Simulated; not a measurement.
**Cs2AgBiBr6, response to strain**

The parent structure is Cs₂AgBiBr₆ (space group Fm-3m, No. 225).

```
Cs2AgBiBr6
1.0
    0.00000     5.49816     5.49816
    5.49816     0.00000     5.49816
    5.49816     5.49816     0.00000
Bi Ag Cs Br
1 1 2 6
Direct
  0.00000   0.00000   0.00000
  0.50000   0.50000   0.50000
  0.25000   0.25000   0.25000
  0.75000   0.75000   0.75000
  0.25545   0.74455   0.25545
  0.25545   0.74455   0.74455
  0.74455   0.25545   0.74455
  0.74455   0.25545   0.25545
  0.25545   0.25545   0.74455
  0.74455   0.74455   0.25545
```

Strains are applied to the cell and any free atomic positions relax.

Level of theory: LDA, spin-orbit coupling left out.

```tsv
isotropic strain (%)	pressure (GPa)
0	0.0
0.75	-0.7
1.5	?
2.25	-1.8
3	-2.3
```

Q: Fit P = P₀ − Bδ + Cδ² with δ = (1 + ε)³ − 1 to the rows shown and predict the withheld row.

A: Least squares on the printed values gives P₀ = 0.0 GPa, B = 31.0 GPa, C = 69.5 GPa (largest residual 0.0 GPa); this predicts -1.3 GPa, and the run gives -1.3 GPa, in agreement.

Whether these cells are dynamically stable was not tested.
